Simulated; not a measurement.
# What isotropic strain −3.57 % does to P

Base system: P (space group Cmce, No. 64; a = 3.351 Å, b = 9.888 Å, c = 3.819 Å; black phosphorus, layered, stacked along the Cartesian y axis; relaxed with 0.1 eV smearing). Real black phosphorus is a semiconductor with a roomier cell: at this level the relaxation shrank c from a starting 4.376 Å and b from 10.478 Å, and the relaxed cell has no gap. The shifts below are those of this overbound, gapless cell.

The change: an isotropic linear strain of −3.57 %, atoms relaxed at fixed cell.

Computed with PBEsol-D3(BJ), PAW, 420 eV (spin-orbit coupling left out), earlier PAW set. Settings: 18×18×15 k-points, 0.1 eV Fermi–Dirac smearing.

| quantity | base | changed | shift |
|---|---|---|---|
| space group | Cmce (No. 64) | Cmce (No. 64) | – |
| shortest interatomic distance | 2.235 Å | 2.218 Å | -0.0176 Å |
| energy relative to the base (free energy F) | 0 meV/atom | +33 meV/atom | +33 meV/atom |
| pressure (mean of the normal stresses, compression positive) | 0.0 GPa | 6.9 GPa | +6.9 GPa |
| band gap | zero | zero | – |
| largest internal atomic displacement | – | 0.062 Å | – |

Final structure:

```yaml
crystal:
  lattice:
    - [1.61570, -4.76731, 0.00000]
    - [1.61570, 4.76731, 0.00000]
    - [0.00000, 0.00000, 3.68283]
  atoms:
    - { symbol: P, position: [0.88429, 0.11571, 0.04376] }
    - { symbol: P, position: [0.11571, 0.88429, 0.95624] }
    - { symbol: P, position: [0.38429, 0.61571, 0.45624] }
    - { symbol: P, position: [0.61571, 0.38429, 0.54376] }
```

Whether these cells are dynamically stable was not tested.
